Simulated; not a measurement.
GaN under load (space group P6_3mc), PBEsol with spin-orbit coupling, rigid bands. Condition of this run: uniaxial stress zz = 2 GPa (compression positive) (the target of the relaxation). Band gap 1.92 eV, N_c = 1.94e18 cm⁻³ and N_v = 1.07e20 cm⁻³ at 300 K, conductivity masses along z (a = (3.19, 0.00, 0.00) Å; b = (-1.59, 2.76, 0.00) Å; c = (0.00, 0.00, 5.16) Å) of 0.171 mₑ (electrons) and 1.43 mₑ (holes). Take k_BT = 0.02585 eV.

Question: What thermal injection velocity √(2k_BT/πm) limits a ballistic channel along the direction named?

Answer: 1.30e7 cm/s for electrons and 4.50e6 cm/s for holes, a ratio of √(m_h/m_e) = 2.89, for dilute carriers.

Question: A film of it is 5 nm thick, with its normal along the direction named. Estimate the confinement energies in an infinite well.

Answer: ħ²π²/(2m t²) = 0.376 eV·nm²/(m/mₑ × t²) gives 88.0 meV for electrons and 10.5 meV for holes, so the gap would widen to about 2.02 eV. Finite barriers and nonparabolic bands lower this, and with several valleys or bands the heaviest mass along the normal sets the lowest level, not this average.

Question: Find the intrinsic carrier density and the intrinsic Fermi level.

Answer: n_i = √(N_c N_v) exp(−E_g/2k_BT) = 1.44e19 × exp(−37.13) = 1.1e3 cm⁻³. The level lies (k_BT/2) ln(N_v/N_c) = 52 meV from mid-gap (positive towards the conduction band). Each 0.1 eV added to the gap lowers n_i by a factor of 6.9.

Rigid bands with the computed gap, which PBEsol puts far below the real one of GaN, so the real intrinsic density is lower by many orders of magnitude; masses take one relaxation time for all states.
